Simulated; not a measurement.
## A computed series for Ti: response to strain

The parent structure is Ti in the hcp (Mg type) structure (space group P6_3/mmc, No. 194; a = 2.9398 Å, c = 4.6540 Å; relaxed with 0.1 eV smearing). Axes: x lies along a and z along c of the hexagonal cell.

Strains are applied to the cell and any free atomic positions relax.

The values are results of PBE (PAW, no spin-orbit coupling), not measurements.

Candidates:
(a) uniaxial strain ε_xx = +3.00 %
(b) uniaxial strain ε_xx = −3.00 %
(c) uniaxial strain ε_xx = +0.50 %
(d) uniaxial strain ε_xx = −2.50 %
(e) uniaxial strain ε_xx = +1.50 %

Notes on the quantities. energy relative to the base: free energy F.

Problem. Order them by energy relative to the base, lowest first.

Solution. (c) uniaxial strain ε_xx = +0.50 % (+0.2 meV/atom), (e) uniaxial strain ε_xx = +1.50 % (+1.9 meV/atom), (d) uniaxial strain ε_xx = −2.50 % (+5.8 meV/atom), (a) uniaxial strain ε_xx = +3.00 % (+7.4 meV/atom), (b) uniaxial strain ε_xx = −3.00 % (+8.4 meV/atom)

No phonon test of stability was made. All final runs are without spin polarisation.
